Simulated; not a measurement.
Here is the system:

Host crystal: wurtzite ZnO, with a band gap (PBE, scalar-relativistic without spin-orbit coupling).

End structure of Cl on the 1x1 (10-10) surface of wurtzite ZnO (cut with top plane O + Zn), one in a 2x1 cell, started at the site 'hollow O-O-Zn-Zn-Zn':

```
CELL_PARAMETERS angstrom
      6.55898     0.00000     0.00000
      0.00000     5.29379     0.00000
      0.00000     0.00000    28.50000
ATOMIC_POSITIONS crystal
  O  0.25000 0.37743 0.33452
  O  0.75000 0.37743 0.33452
  Zn 0.25000 0.03125 0.34633
  Zn 0.75000 0.03125 0.34633
  O  0.00000 0.87215 0.36753
  O  0.50000 0.87215 0.36753
  Zn 0.00000 0.49479 0.36289
  Zn 0.50000 0.49479 0.36289
  O  0.00000 0.37176 0.43285
  O  0.50000 0.37176 0.43285
  Zn 0.00000 0.99599 0.43628
  Zn 0.50000 0.99599 0.43628
  O  0.25000 0.87015 0.46746
  O  0.75000 0.87015 0.46746
  Zn 0.25000 0.49048 0.46515
  Zn 0.75000 0.49048 0.46515
  O  0.25736 0.37161 0.53232
  O  0.74264 0.37161 0.53232
  Zn 0.25298 0.99361 0.53448
  Zn 0.74702 0.99361 0.53448
  O  0.00000 0.86752 0.56353
  O  0.50000 0.86976 0.56659
  Zn 0.00000 0.49224 0.56245
  Zn 0.50000 0.49073 0.57001
  O  0.00000 0.35232 0.62553
  O  0.50000 0.36452 0.63839
  Zn 0.00000 0.98171 0.63285
  Zn 0.50000 0.98408 0.63622
  O  0.24816 0.85021 0.65805
  O  0.75184 0.85021 0.65805
  Zn 0.23184 0.48889 0.66563
  Zn 0.76816 0.48889 0.66563
  Cl 0.00000 0.41647 0.72827
```

Set-up: 33 atoms, 9.4 Å thick at the start under the adsorbate (thin: gaps and levels are the slab's own); mesh 3x4x1; 0.01 eV smearing; dipole correction on; 16 atoms held, the rest relaxed; symmetry of the start imposed; spin-polarised, ending with about 0.7 μB a cell, a value that depends on the mesh; orders that need a larger cell were not tried, no spin-orbit, no U, no dispersion correction. The slab shows no gap over 0.04 eV on its mesh. At the end it is bonded to 2 Zn. In PBE it is, or lies within 0.03 eV of, the lowest of the starts that converged.

A negative adsorption energy means that the adsorbate is more stable on the surface than in its reference.

Task: Estimate the adsorption energy against ½ Cl2(g) that PBE returns for this input.

Result: -8.1 kcal/mol

Task: What work function of the top face does PBE give?

Result: 7.12 eV

Task: What change of the step from the bottom to the top vacuum level, against the clean slab does PBE give?

Result: 1.34 eV
